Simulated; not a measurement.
AlAs under load (space group R3m), r2SCAN with spin-orbit coupling, rigid bands run with an electronic-structure code. Condition of this run: uniaxial stress along [111] of 2 GPa (compression positive) (the target of the relaxation). Band gap 1.63 eV, N_c = 1.75e19 cm⁻³ and N_v = 1.00e19 cm⁻³ at 300 K, direction-averaged conductivity masses of 0.328 mₑ (electrons) and 0.435 mₑ (holes). Take k_BT = 0.02585 eV.

Q: What built-in voltage has an abrupt junction with N_A = 1e16 and N_D = 1e18 cm⁻³, all dopants ionised?

A: V_bi = E_g/e − (k_BT/e) ln(N_c N_v/(N_A N_D)) = 1.63 − 0.02585 × 9.77 = 1.38 V, for the computed gap.

Q: What thermal injection velocity √(2k_BT/πm) limits a ballistic channel?

A: 9.39e6 cm/s for electrons and 8.16e6 cm/s for holes, a ratio of √(m_h/m_e) = 1.15, for dilute carriers and the direction-averaged masses. Under this load holes are much lighter along [111] than across it, so their velocity depends on the channel's direction.

Q: Find the intrinsic carrier density and the intrinsic Fermi level.

A: n_i = √(N_c N_v) exp(−E_g/2k_BT) = 1.32e19 × exp(−31.53) = 2.7e5 cm⁻³. The level lies (k_BT/2) ln(N_v/N_c) = -7 meV from mid-gap (positive towards the conduction band). Each 0.1 eV added to the gap lowers n_i by a factor of 6.9.

Rigid bands with the computed gap; masses take one relaxation time for all states.
